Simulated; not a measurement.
The parent structure is GaAs in the zinc blende structure (space group F-43m, No. 216; a = 5.659 Å).

Modification: full substitution Ga → Al; the structure is relaxed again.

Levels (PAW, earlier PAW set): PBEsol (420 eV, scalar-relativistic without spin-orbit coupling); r2SCAN (500 eV, spin-orbit coupling left out); HSE06 (420 eV, no spin-orbit coupling); PBEsol+SOC (420 eV, noncollinear with spin-orbit coupling); HSE06+SOC (420 eV, noncollinear with spin-orbit coupling).

One geometry, relaxed with PBEsol, under each level:

Notes on the quantities. hole mass: degenerate bands, along [100].

The valence-band top lists the three highest levels at Γ (Kramers pairs under SOC), from the VBM.

```csv
level,band gap,lowest conduction level above the VBM at special points,valence-band top at Γ,electron mass,hole mass,pressure
PBEsol,1.34 eV,X 1.34 eV; Γ 1.91 eV; L 2.06 eV; U 2.16 eV,"0.00, 0.00, 0.00 eV","0.86 mₑ along k, 0.23 mₑ across (at X)","0.11, 0.48, 0.48 mₑ (at Γ)",0.00 GPa
r2SCAN,1.81 eV,X 1.81 eV; Γ 2.64 eV; L 2.63 eV; U 2.64 eV,–,"0.82 mₑ along k, 0.24 mₑ across (at X)","0.14, 0.48, 0.48 mₑ (at Γ)",0.08 GPa
HSE06,2.09 eV,X 2.09 eV; Γ 2.89 eV; L 2.90 eV,–,–,–,–
PBEsol+SOC,1.25 eV,X 1.25 eV; Γ 1.81 eV; L 1.96 eV; U 2.05 eV,"0.00, 0.00, -0.30 eV","0.86 mₑ along k, 0.23 mₑ across (at X)","0.14, 0.46 mₑ (at Γ)",0.00 GPa
HSE06+SOC,1.99 eV,X 1.99 eV; Γ 2.79 eV; L 2.80 eV,"0.00, 0.00, -0.32 eV",–,–,–
```

Single points use the geometry relaxed with PBEsol. Their cutoffs differ, which shifts pressures a little. HSE06 was sampled on its mesh, a few special points and the semilocal edge points, so its gap is an upper bound. Differences between runs with and without spin-orbit coupling are approximate. Effective masses come from finite differences of ±0.01 Å⁻¹. Along k means along the line from Γ to the band edge. No phonon test of stability was made.
